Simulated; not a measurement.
Output of an unnamed-code run (abridged):

```
WARN dft: RAYON_NUM_THREADS=1 ignored (pool sized by the plan → 1); use --threads N
Pseudopotentials: kind: paw
Pseudopotential: Ga, paw, valence charge 13
Crystal: 4 atoms, lattice volume = 71.224 Å³
Basis set: ecut = 420 eV, 1417 PW (Γ), exchange–correlation on 60×60×60 points (8 copies of the dense FFT grid, shifted against one another)
Bands: 32, of which v1, the nominal top of the filled ones, is band 26 counted from 1 (25 counted from 0)
Symmetry: 8 space group operations
Space group: Cmce (ITA 64), of the structure as read, at distance tolerance 4.1e-5 Å
k-points: 39 of 180
Initial density: superposition of atomic densities (chi_scale 0.1, normalization cell)
Initial wavefunctions: pseudopotential atomic-orbital guess
Eigensolver: davidson
Functional: x = pbe(κ = 0.804, μ = 0.2195149727645171), c = pbe(β = 0.06672455060314922)
SCF iter   1: F=—  HF=-15131.875564 eV  |F-HF|=—  |Δ(HF+E_count)|=         —  Δρ=3.23e-2  dr2=4.45e-1  ethr=3.10e-3  ⟨swp⟩=5.9  Hψ=4593  notcnv=0  defer=1
all-band conjugate gradients solve this SCF's bands
preconditioner: auto → Resta (q_TF=auto, 2.589 Å⁻¹)
SCF iter   2: F=—  HF=-15131.830750 eV  |F-HF|=—  |Δ(HF+E_count)|=   4.48e-2  S|Δr|=    0.00e0  Δρ=2.24e-2  dr2=1.59e-1  ethr=8.56e-4  ⟨swp⟩=2.0  Hψ=2724  notcnv=0  defer=52
SCF iter   3: F=—  HF=-15131.867596 eV  |F-HF|=—  |Δ(HF+E_count)|=   3.68e-2  S|Δr|=    0.00e0  Δρ=6.85e-3  dr2=2.55e-2  ethr=3.06e-4  ⟨swp⟩=2.0  Hψ=2387  notcnv=0  defer=52
SCF iter   4: F=—  HF=-15131.861243 eV  |F-HF|=—  |Δ(HF+E_count)|=   6.35e-3  S|Δr|=    0.00e0  Δρ=1.42e-3  dr2=1.83e-3  ethr=4.90e-5  ⟨swp⟩=2.0  Hψ=2392  notcnv=0  defer=52
SCF iter   5: F=—  HF=-15131.861256 eV  |F-HF|=—  |Δ(HF+E_count)|=   1.32e-5  S|Δr|=    0.00e0  Δρ=4.36e-4  dr2=9.60e-5  ethr=3.52e-6  ⟨swp⟩=2.0  Hψ=2211  notcnv=0  defer=52
SCF iter   6: F=—  HF=-15131.861323 eV  |F-HF|=—  |Δ(HF+E_count)|=   6.68e-5  S|Δr|=    0.00e0  Δρ=9.76e-5  dr2=8.78e-6  ethr=1.85e-7  ⟨swp⟩=2.0  Hψ=2193  notcnv=0  defer=52
SCF iter   7: F=—  HF=-15131.861325 eV  |F-HF|=—  |Δ(HF+E_count)|=   2.29e-6  S|Δr|=    0.00e0  Δρ=3.15e-5  dr2=4.20e-7  ethr=1.69e-8  ⟨swp⟩=2.0  Hψ=2211  notcnv=0  defer=52
SCF iter   8: F=-15131.861326 eV  HF=-15131.861326 eV  |F-HF|=1.09e-8  |Δ(HF+E_count)|=   3.40e-7  S|Δr|=    0.00e0  Δρ=5.15e-6  dr2=1.55e-8  ethr=1.92e-10  ⟨swp⟩=8.1  Hψ=5508  notcnv=0
SCF 1 converged in 8 iterations: F = -15131.861326 eV  dr2 = 1.55e-8
SCF converged after 8 iterations
Stability not checked (fill_not_monotonic)
Free energy (F): -15131.861326 eV
Harris-Foulkes:  -15131.861326 eV  (|F-HF|=1.09e-8)
Internal energy: -15131.861257 eV  (E = F + TS)
E sigma→0 (E₀):  -15131.861309 eV
Entropy (-TS):   -0.000068 eV (-0.017 meV/atom)
Fermi energy:    10.328380 eV
Step filling:    the computed levels leave a gap of 0.0483 eV = 1.0 smearing widths
--- Per-component energies (eV) ---
  E_band       = -120.416500
  E_kinetic    = 450.727359
  E_local      = -5246.376915  (includes V_loc(G=0)·N_el)
  E_nonlocal   = -379.940899
  E_hartree    = 3444.722840
  E_xc         = -257.123733
  E_vxc        = -228.676537  (∫ρ·V_xc dr)
  E_paw        = -7953.260976  (= ΣΔE_a)
  E_vpaw       = -1605.584060  (= ΣTr[D̂ρ^β])
  E_aug_tail   = -0.000811  (compensation charges beyond the density's cutoff)
  E_ewald      = -5190.608122
  E_smearing   = -0.000068  (= −TS)
  E_closure    = -0.000000  (closes the sum)
  Σ components = -15131.861326   (vs F -15131.861326, Δ=0.00e0)
--- Forces (eV/Å), atoms counted from 1 ---
  atom   1  Ga     0.00000000     0.05901298     0.01689310
  atom   2  Ga    -0.00000000    -0.05901298    -0.01689310
  atom   3  Ga    -0.00000000    -0.05901298     0.01689310
  atom   4  Ga     0.00000000     0.05901298    -0.01689310
  max |Σ_I F_I| component: 6.94e-18 eV/Å
--- Stress (GPa, compression-positive) ---
        9.232634      -0.000000      -0.000000
       -0.000000       9.313323       0.000000
       -0.000000       0.000000       8.462146
  P = ⅓ Tr σ = 9.0027 GPa (90.027 kbar)
  The stress holds the Pulay correction. Without it, at fixed plane waves, as pw.x and ABINIT print it: P = 8.9506 GPa
--- Band table (eV; the first three rows and the last of 39) ---
  k-point 0: bands = ["-4.9803", "-4.9596", "-4.9085", "-4.8976", "-4.8900", "-4.8550", "-4.7821", "-4.7096", "-4.6750", "-4.6599", "-4.6431", "-4.6328", "-4.6151", "-4.5820", "-4.5308", "-4.4798", "-4.4194", "-4.4067", "-4.3560", "-4.2827", [...]
  k-point 1: bands = ["-4.9699", "-4.9557", "-4.9188", "-4.9076", "-4.8871", "-4.8439", "-4.7713", "-4.7690", "-4.6987", "-4.6816", "-4.6159", "-4.5965", "-4.5845", "-4.5669", "-4.5625", "-4.4486", "-4.4152", "-4.4059", "-4.3624", "-4.2993", [...]
  k-point 2: bands = ["-4.9501", "-4.9396", "-4.9300", "-4.8907", "-4.8827", "-4.8742", "-4.8280", "-4.7874", "-4.6875", "-4.6859", "-4.6375", "-4.6024", "-4.5697", "-4.5630", "-4.4677", "-4.4169", "-4.4123", "-4.3982", "-4.3796", "-4.3518", [...]
  k-point 38: bands = ["-5.0102", "-4.9696", "-4.9098", "-4.9047", "-4.8860", "-4.8839", "-4.8338", "-4.7889", "-4.7083", "-4.6306", "-4.5893", "-4.5862", "-4.5442", "-4.5251", "-4.4962", "-4.4837", "-4.4151", "-4.3826", "-4.3664", "-4.3386", [...]
```

The structure:

```
CELL_PARAMETERS angstrom
      2.16195    -3.70629     0.00000
      2.16195     3.70629     0.00000
      0.00000     0.00000     4.44435
ATOMIC_POSITIONS crystal
  Ga 0.65570 0.34430 0.41540
  Ga 0.34430 0.65570 0.58460
  Ga 0.84430 0.15570 0.91540
  Ga 0.15570 0.84430 0.08460
```

### Question
Reconstruct the input of this run.

### Answer
Other spellings and defaults could give the same log, and not every line can be read from it. The input that was run (DFT, PBE, plane waves, PAW files):

Unnamed-code input:
```yaml
crystal:
  lattice:
    - [2.161954, -3.706295, 0.000000]
    - [2.161954, 3.706295, 0.000000]
    - [0.000000, 0.000000, 4.444346]
  atoms:
    - { symbol: Ga, position: [0.655700, 0.344300, 0.415400] }
    - { symbol: Ga, position: [0.344300, 0.655700, 0.584600] }
    - { symbol: Ga, position: [0.844300, 0.155700, 0.915400] }
    - { symbol: Ga, position: [0.155700, 0.844300, 0.084600] }
basis:
  ecutwfc: 420.0 eV
kpoints:
  mp_grid:
    grid: [6, 6, 5]
hamiltonian:
  xc: pbe
  pseudopotentials:
    paw: { folder: ./paw }
    kind: paw
scf:
  occupations:
    method: methfessel_paxton
    width: 0.05 eV
output:
  forces: true
  eigenvalues: true
  stress: true
```

The starting cell comes from a database of computed structures (which also holds hypothetical and non-ambient phases and stackings), without a prior relaxation at this level. Its lattice was rescaled by a random factor within 2.5 % of one. With a pressure of about 9 GPa the cell is away from its equilibrium volume at this level. The unnamed code's pressure includes its estimate of the finite-basis (Pulay) stress.

The unnamed code is a first-principles code.
